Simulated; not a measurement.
```
CELL_PARAMETERS angstrom
      3.84579     0.00000     0.00000
     -1.92289     3.33055     0.00000
      0.00000     0.00000    47.26156
ATOMIC_POSITIONS crystal
  Zn 0.00000 0.00000 0.00009
  S  0.00000 0.00000 0.05004
  Zn 0.66667 0.33333 0.06670
  S  0.66667 0.33333 0.11656
  Zn 0.33333 0.66667 0.13331
  S  0.33333 0.66667 0.18326
  Zn 0.66667 0.33333 0.20002
  S  0.66667 0.33333 0.24996
  Zn 0.33333 0.66667 0.26672
  S  0.33333 0.66667 0.31666
  Zn 0.66667 0.33333 0.33343
  S  0.66667 0.33333 0.38337
  Zn 0.33333 0.66667 0.40003
  S  0.33333 0.66667 0.44990
  Zn 0.00000 0.00000 0.46664
  S  0.00000 0.00000 0.51660
  Zn 0.33333 0.66667 0.53335
  S  0.33333 0.66667 0.58330
  Zn 0.00000 0.00000 0.60005
  S  0.00000 0.00000 0.65000
  Zn 0.33333 0.66667 0.66676
  S  0.33333 0.66667 0.71671
  Zn 0.00000 0.00000 0.73337
  S  0.00000 0.00000 0.78323
  Zn 0.66667 0.33333 0.79997
  S  0.66667 0.33333 0.84993
  Zn 0.00000 0.00000 0.86669
  S  0.00000 0.00000 0.91663
  Zn 0.66667 0.33333 0.93339
  S  0.66667 0.33333 0.98333
```

All values below come from PBE (plane waves to 420 eV, PAW). Spin–orbit coupling is left out; PBE gaps are too small against experiment. Its k-point mesh 9×9×1, Fermi–Dirac width 0.01 eV.

### Question
Which polytype is this, and how does it compare with the cubic form?

### Answer
ZnS 15R (hchhh), stacking ACBCBCBABABACAC, hexagonality 80 %, space group R3m (a stacking that need not occur in nature); +2.3 meV/atom against 3C, layer spacing over a = 0.8193 (ideal 0.8165).
